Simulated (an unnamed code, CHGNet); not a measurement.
For LaCl3 (P6₃/m, No. 176; structure not from a measured cell), the machine-learned potential CHGNet-r²SCAN (trained on r²SCAN data) gives:

- lattice constant a: 7.527 Å
- c axis length: 4.374 Å

Question: What does r²SCAN+rVV10 (unnamed code, plane waves, PAW) give for the same quantities?

Answer: 
- lattice constant a: 7.462 Å (decreases by 0.9 %)
- lattice parameter c: 4.369 Å (decreases by 0.1 %)

Changes are worked out from the printed values.

Unless a cell is named, each level is at its own relaxed cell (CHGNet-r²SCAN 26.83, r²SCAN+rVV10 26.34 Å³/atom).

Caveats: the relaxation could not lower the start's symmetry, so the cell can be a saddle point above a distorted one (CHGNet-r²SCAN, r²SCAN+rVV10). The unnamed code's density-functional and Hartree–Fock values are scalar-relativistic unless marked +SOC, with PAW data made under PBE.
